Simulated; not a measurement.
Surface energy of the (10-11) surface of WC-type MoN in its 1x1 cell (cut with top plane N, bottom plane Mo), outermost plane spacing 0.31 Å in the ideal cut, worked from total energies, which count from the potentials' own zero.

Computed with PBE (plane waves to 420 eV, PAW).

Set-up: 12 atoms, Mo6N6, 9.7 Å thick at the start (thin: gaps and levels are the slab's own); mesh 14x10x1; 0.1 eV smearing; dipole correction on; all atoms relaxed; held to the part of the start's symmetry that mesh and held atoms allow; no spin, no spin-orbit, no U.

```tsv
quantity	value
slab, Mo6N6	-32041.6144 eV
bulk cell, MoN, on the slab's in-plane mesh	-5340.6358 eV
area of one face	10.863 Å²
```

Question: What surface energy follows, as the mean over the slab's two faces?

Answer: the slab holds N = 6 bulk cells, so E(slab) − N·E(bulk) = 2.200 eV. Divided by 2A = 21.73 Å² this is 101.3 meV/Å², and with 1 eV/Å² = 16.02 J/m², γ = 1.62 J/m².
